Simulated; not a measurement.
The parent structure is BAs in the zinc blende structure (space group F-43m, No. 216; a = 4.8093 Å). Axes: x, y, z lie along the cube axes.

Method: Kohn–Sham DFT with the PBE functional, run with PAW and 420 eV plane waves, no spin-orbit coupling.

Base values:

| Quantity | Value |
|---|---|
| Band gap | 1.21 eV |
| Valence-band top at Γ | 0.00, 0.00, 0.00 eV |
| Smallest direct gap | 3.26 eV |

Now apply this change: tensor shear ε_xy = +2.00 % (engineering shear γ = 0.0400); the atoms relax in the strained cell.

Problem. Predict the new band gap.

Solution. The band gap shrinks by 0.31 eV (1.21 eV → 0.90 eV).

Problem. Predict the new valence-band top at Γ.

Solution. The valence-band top at Γ (three highest levels, from the VBM) becomes 0.00, -0.18, -0.30 eV (base: 0.00, 0.00, 0.00 eV).

Problem. How does this affect the stress?

Solution. The stress (xx, yy, zz, yz, xz, xy; compression positive) amounts to (0.27, 0.27, -0.02, 0.00, 0.00, -5.81) GPa.

Problem. Estimate the effect on the smallest direct gap.

Solution. The smallest direct gap falls by 0.453 eV to 2.80 eV.

Whether these cells are dynamically stable was not tested.
